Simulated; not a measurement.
GaP (R3m), PBE with spin-orbit coupling, rigid bands run with an electronic-structure code: Condition of this run: uniaxial stress along [111] of 1.4 GPa (compression positive) (the target of the relaxation). band gap 1.50 eV, N_c = 4.24e19 cm⁻³ and N_v = 1.11e19 cm⁻³ at 300 K, direction-averaged conductivity masses of 0.345 mₑ (electrons) and 0.396 mₑ (holes). Take k_BT = 0.02585 eV.

### Question
What built-in voltage has an abrupt junction with N_A = 1e16 and N_D = 1e17 cm⁻³, all dopants ionised?

### Answer
V_bi = E_g/e − (k_BT/e) ln(N_c N_v/(N_A N_D)) = 1.50 − 0.02585 × 13.06 = 1.16 V. It follows the computed gap one for one.

### Question
Find the intrinsic carrier density and the intrinsic Fermi level.

### Answer
n_i = √(N_c N_v) exp(−E_g/2k_BT) = 2.17e19 × exp(−29.01) = 5.5e6 cm⁻³. The level lies (k_BT/2) ln(N_v/N_c) = -17 meV from mid-gap (positive towards the conduction band). Each 0.1 eV added to the gap lowers n_i by a factor of 6.9.

### Question
What thermal injection velocity √(2k_BT/πm) do the direction-averaged masses give for a ballistic channel?

### Answer
9.16e6 cm/s for electrons and 8.55e6 cm/s for holes, a ratio of √(m_h/m_e) = 1.07, for dilute carriers. This is only a directional average: under this stress holes are much lighter along [111] than across it, so a real p-channel's velocity depends on its orientation.

Rigid, parabolic bands with the computed gap; masses take one relaxation time for all states. Geometry: cell and atoms relaxed with PBEsol.
